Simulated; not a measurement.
**A computed series for PtS: response to strain**

The reference is PtS (space group P4_2/mmc, No. 131; a = 3.475 Å, c = 6.067 Å). Axes: x, y, z lie along a, b, c of the conventional cell.

Strains are applied to the cell and any free atomic positions relax.

The values are results of Kohn–Sham DFT with the PBEsol functional, run with PAW and 420 eV plane waves, spin-orbit coupling left out, not measurements.

Notes on the quantities. pressure: mean of the normal stresses, compression positive.

| case | band gap | pressure | electron mass |
|---|---|---|---|
| base | 0.52 eV | -0.01 GPa | 0.82 mₑ along c, 1.4 mₑ across (at M) |
| uniaxial strain ε_zz = +0.60 % | … | … | 0.78 mₑ along z, 1.4 mₑ across (at M) |
| uniaxial strain ε_zz = +1.20 % | 0.42 eV | -2.33 GPa | 0.75 mₑ along z, 1.4 mₑ across (at M) |
| uniaxial strain ε_zz = +1.80 % | 0.36 eV | … | … |
| uniaxial strain ε_zz = +2.40 % | 0.31 eV | -4.48 GPa | 0.70 mₑ along z, 1.4 mₑ across (at M) |
| uniaxial strain ε_zz = +3.00 % | 0.26 eV | -5.49 GPa | 0.67 mₑ along z, 1.4 mₑ across (at M) |

### Question
Fill in the withheld entries from the trend.

### Answer

- uniaxial strain ε_zz = +0.60 %, band gap: 0.47 eV
- uniaxial strain ε_zz = +0.60 %, pressure: -1.19 GPa
- uniaxial strain ε_zz = +1.80 %, pressure: -3.43 GPa
- uniaxial strain ε_zz = +1.80 %, electron mass: 0.72 mₑ along z, 1.4 mₑ across (at M)

With Pt present, leaving out spin-orbit coupling can change the band edges. Masses are band curvatures over ±0.01 Å⁻¹ around the edge. Stability against distortions was not tested. A zero or small gap of PtS under uniaxial strain ε_zz = +3.00 % can be the functional's error rather than a property of the material.
